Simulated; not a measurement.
Starting geometry of a relaxation of a model of amorphous IGZO (In10Ga10Zn10O40), as a machine-learned potential (CHGNet) and a short ab initio anneal left it, thermal displacements included (the thermostat lags, so the frame can be far hotter than the set 300 K). It is a model cell: composition and starting density were chosen by hand, and all elements were melted together.

```xyz
70
Lattice="9.8353 0.0000 0.0000 0.0000 9.8353 0.0000 0.0000 0.0000 9.8353" Properties=species:S:1:pos:R:3 pbc="T T T"
In     6.2866     9.0033     5.4964
In     7.5026     6.1771     7.0378
In     6.7824     3.8044     1.9017
In     8.9756     1.3954     6.4836
In     3.8739     4.8450     6.0050
In     3.3876     7.6416     3.9950
In     1.5786     3.2010     8.1873
In     8.7242     4.2187     9.4133
In     0.5148     5.6581     1.8557
In     1.3564     8.7851     6.7687
Ga     4.8665     1.9531     3.9141
Ga     4.2264     7.9304     7.5350
Ga     0.3093     8.8671     2.4727
Ga     0.4149     5.2731     5.7592
Ga     2.2899     1.8274     4.9391
Ga     6.1897     0.5800     0.0836
Ga     7.6250     3.6890     4.9908
Ga     6.3905     6.6613     3.4602
Ga     5.4981     3.3279     8.2224
Ga     7.6980     7.3990     0.5971
Zn     0.5174     6.9738     9.0019
Zn     3.7336     1.0299     8.9915
Zn     9.4788     0.3362     9.6826
Zn     3.1113     8.2687     0.6455
Zn     0.0083     2.5504     2.8283
Zn     3.2276     5.4916     9.6593
Zn     7.6955     0.7994     3.3728
Zn     3.2984     4.3838     2.8502
Zn     9.2184     7.5337     4.5373
Zn     2.5679     1.5868     1.9627
O      5.9526     4.4468     6.6924
O      8.2992     9.4541     5.8183
O      3.9040     5.7568     4.1084
O      8.2690     6.1732     9.0624
O      7.1693     1.5509     1.4034
O      1.8943     2.9450     3.3663
O      3.5442     7.0684     8.8999
O      8.4909     8.7947     3.1071
O      7.3673     6.5854     4.9668
O      0.7669     4.9353     9.1877
O      0.6434     0.6949     1.8341
O      2.0210     8.0005     2.1504
O      6.0026     7.7875     7.1797
O      6.5955     4.1499     9.6363
O      8.6560     2.3157     4.2840
O      9.1656     1.9732     8.6638
O      3.3531     9.6009     7.4487
O      8.7175     4.1929     6.4845
O      1.7767     4.1998     6.2598
O      6.3462     1.5506     4.8832
O      0.0954     5.5510     3.9800
O      3.7705     3.9210     8.3803
O      4.8210     3.0818     2.3079
O      3.7406     2.8356     5.0901
O      4.4854     9.7955     0.7060
O      6.6614     6.2649     1.7819
O      8.9589     4.1759     1.7187
O      7.6447     9.1429     0.0432
O      5.6759     1.4999     8.2362
O      2.3953     5.3749     1.4559
O      6.4646     4.4295     3.9137
O      3.1562     7.3043     6.1106
O      2.6171     2.3229     0.1486
O      0.9263     8.4879     4.6564
O      9.5190     7.3473     1.2023
O      1.1750     1.3829     6.3952
O      5.3205     8.3011     3.5350
O      3.3312     0.6327     3.9187
O      0.8826     8.8192     8.8147
O      0.2068     6.7353     6.8350
```

Computed with PBE, scalar-relativistic without spin-orbit coupling (plane waves to 420 eV, PAW). Sampling: the zone centre alone; Fermi-Dirac width 0.02 eV; no spin polarisation. The cell is held.

Cut-offs for bonds: In-In 3.12 Å, In-Ga 2.90 Å, In-Zn 2.90 Å, In-O 2.70 Å, Ga-Ga 2.68 Å, Ga-Zn 2.68 Å, Ga-O 2.30 Å, Zn-Zn 2.68 Å, Zn-O 2.36 Å, O-O 1.58 Å. Two cations that share two anions don't count as bonded, nor two that share one unless they lie closer than In-In 3.04 Å, In-Ga 2.82 Å, In-Zn 2.82 Å, Ga-Ga 2.61 Å, Ga-Zn 2.61 Å, Zn-Zn 2.61 Å.

What does the relaxation do?

The energy falls by 147 meV/atom in 28 steps, and the largest force component goes from 2.96 to 0.011 eV/Å. The calculation finished and met its thresholds. Stress components of up to 1.0 GPa stay. Mean coordination at one set of cut-offs (metal atoms count anions alone where O, N, F or Cl are present): In 5.30 to 5.60, Ga 3.90 to 4.10, Zn 3.90 to 3.80, O 3.27 to 3.38.

How do the atoms move (Å, apart from the cell's own change and a common shift)?


| atom | dx | dy | dz |
|---|---|---|---|
| O36 | -1.28 | 0.23 | 0.08 |
| O68 | -0.55 | 0.74 | -0.84 |
| O50 | -0.50 | -0.89 | -0.64 |
| O32 | -0.65 | -0.04 | 1.01 |
| O63 | 0.01 | -0.74 | -0.80 |
| In2 | 0.36 | 1.02 | 0.05 |
| O38 | 0.67 | 0.70 | 0.41 |
| O45 | -0.61 | 0.01 | 0.77 |
| Zn25 | -0.34 | -0.30 | -0.79 |
| O39 | 0.22 | 0.86 | -0.06 |
| O62 | -0.13 | -0.81 | 0.34 |
| O51 | 0.54 | 0.58 | 0.32 |
| O67 | -0.34 | -0.55 | 0.55 |
| Ga15 | -0.52 | 0.52 | -0.30 |
| O60 | -0.23 | -0.72 | -0.14 |
| Zn30 | -0.01 | -0.19 | -0.75 |
| O64 | 0.72 | 0.25 | 0.13 |
| Zn24 | 0.65 | -0.02 | 0.41 |
| Zn22 | 0.49 | -0.43 | -0.34 |
| O47 | 0.55 | -0.38 | -0.30 |
| In9 | -0.01 | -0.43 | 0.59 |
| O48 | -0.19 | 0.68 | 0.17 |
| In6 | -0.47 | -0.45 | 0.24 |
| O40 | 0.12 | 0.09 | -0.65 |
| Ga17 | -0.30 | 0.29 | 0.50 |
| Ga12 | -0.11 | -0.57 | 0.15 |
| O43 | -0.19 | -0.55 | -0.14 |
| O59 | 0.25 | 0.12 | 0.50 |
| Ga16 | 0.30 | 0.17 | 0.45 |
| Zn26 | -0.47 | -0.23 | -0.22 |
| O31 | -0.13 | -0.53 | -0.12 |
| O33 | -0.23 | -0.49 | -0.10 |
| O35 | 0.29 | 0.26 | 0.39 |
| O61 | 0.41 | 0.36 | -0.03 |
| In10 | 0.39 | 0.37 | -0.01 |
| O41 | -0.01 | 0.00 | -0.54 |
| Zn29 | 0.31 | 0.40 | 0.14 |
| O37 | 0.07 | -0.07 | 0.50 |
| O70 | -0.07 | 0.48 | -0.12 |
| Zn28 | 0.24 | -0.19 | -0.38 |
| In8 | -0.04 | 0.16 | -0.44 |
| In1 | -0.43 | -0.06 | 0.14 |
| Ga11 | -0.37 | -0.18 | -0.19 |
| O34 | 0.11 | 0.42 | 0.01 |
| O65 | 0.16 | -0.05 | 0.39 |
| In7 | 0.05 | -0.32 | -0.26 |
| O57 | -0.03 | -0.04 | -0.41 |
| Ga13 | 0.37 | 0.05 | -0.15 |
| O54 | -0.15 | -0.35 | 0.14 |
| Ga14 | 0.08 | 0.17 | 0.33 |
| Ga20 | 0.25 | 0.07 | 0.26 |
| O46 | 0.19 | 0.26 | -0.18 |
| O49 | -0.18 | -0.26 | -0.19 |
| O42 | 0.33 | 0.04 | 0.14 |
| In5 | -0.06 | -0.33 | -0.03 |
| In4 | -0.21 | -0.11 | 0.16 |
| O55 | 0.27 | 0.04 | 0.01 |
| O58 | 0.15 | 0.12 | 0.20 |
| O56 | 0.02 | 0.26 | 0.05 |
| Zn27 | -0.02 | 0.10 | 0.23 |
| Ga18 | 0.04 | -0.03 | 0.23 |
| Zn23 | 0.05 | -0.03 | -0.22 |
| In3 | 0.03 | 0.21 | -0.05 |
| O52 | -0.07 | 0.08 | -0.19 |
| Zn21 | 0.02 | 0.07 | -0.19 |
| O53 | 0.18 | -0.09 | 0.02 |
| O66 | -0.11 | -0.05 | -0.16 |
| O69 | 0.10 | 0.09 | -0.14 |
| Ga19 | 0.00 | 0.08 | 0.14 |
| O44 | 0.04 | 0.11 | -0.09 |
